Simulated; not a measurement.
Input:

```
MoTe2
1.0
    3.39411     0.00000     0.00000
   -1.69705     2.93938     0.00000
    0.00000     0.00000    13.09291
Mo Te
2 4
Cartesian
  0.00000   1.95959   9.81968
  1.69705   0.97979   3.27323
  0.00000   1.95959   1.45269
  1.69705   0.97979   7.99915
  1.69705   0.97979  11.64021
  0.00000   1.95959   5.09376
```

No spin polarisation.

A single point on MoTe2 with a change (pressure 3 GPa), its geometry relaxed with PBEsol-D3(BJ).

All numbers come from r2SCAN (plane waves to 500 eV, PAW, no spin-orbit coupling). k-mesh 11×11×3 (Γ-centred); smearing 0.05 eV (Fermi–Dirac).

**Question.** Predict the smallest direct gap, gap character and band gap.

**Answer.** The smallest direct gap comes out as 0.73 eV and the gap character is indirect, K–Γ (88 % along) → K–Γ (44 % along). The band gap is 0.29 eV.

Single points use the geometry relaxed with PBEsol-D3(BJ), and the 3 GPa holds at that level only: r2SCAN itself finds about 12 GPa in this cell, so these are not the gaps of a crystal relaxed with r2SCAN at 3 GPa. With Te present, leaving out spin-orbit coupling can change the band edges. Load acts through the strain it causes; cell and atoms are relaxed under it. Whether these cells are dynamically stable was not tested. The cell was made from MoTe2 in the 2H-MoS2 type structure (space group P6_3/mmc, No. 194; layered, stacked along the Cartesian z axis) by this change: pressure 3 GPa. The zero or small gap of MoTe2 under pressure 3 GPa can change with the level of theory.

The program is a first-principles code.
